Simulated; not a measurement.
**What biaxial strain +2.08 %, plane normal [111], relaxed out of plane does to NaF**

Take NaF in the rock salt structure (space group Fm-3m, No. 225; a = 4.7012 Å) as the base. Axes: x, y, z lie along the cube axes.

Now apply this change: biaxial strain +2.08 %, plane normal [111], relaxed out of plane (Cartesian); in-plane vectors clamped, the third vector and the atoms free.

Calculations: DFT with PBE, PAW potentials and a 420 eV plane-wave cutoff, no SOC. Settings: 12×12×12 k-points, 0.05 eV Fermi–Dirac smearing.

Volume per atom: 13.34 Å³ (base 12.99 Å³)
Shortest interatomic distance: 2.373 Å (base 2.351 Å)
Energy relative to the base (free energy F): +3.0 meV/atom
Band gap: 5.89 eV (base 6.09 eV)
Gap character: direct at Γ (base direct at Γ)
Electron mass: 0.57 mₑ (at Γ) (base 0.56 mₑ (at Γ))
Valence-band top at Γ (three highest levels, from the VBM): 0.00, -0.08, -0.08 eV (base 0.00, 0.00, 0.00 eV)
Out-of-plane strain: -1.39 %
Ratio −ε⊥/ε∥: 0.67

Final structure (turned so that z lies along the plane normal):

```
CELL_PARAMETERS angstrom
      3.39338     0.00000     0.00000
      1.69669     2.93875     0.00000
      1.69669    -0.97958     2.67640
ATOMIC_POSITIONS crystal
  Na 0.00000 0.00000 0.00000
  F  0.00000 0.50000 0.50000
```

Cost of the whole job for the changed cell (relaxation, final SCF and bands): around 15 core-seconds (rough).

Effective masses come from finite differences of ±0.01 Å⁻¹. Whether these cells are dynamically stable was not tested. Labels are those of the standard path for the cell's own space group.
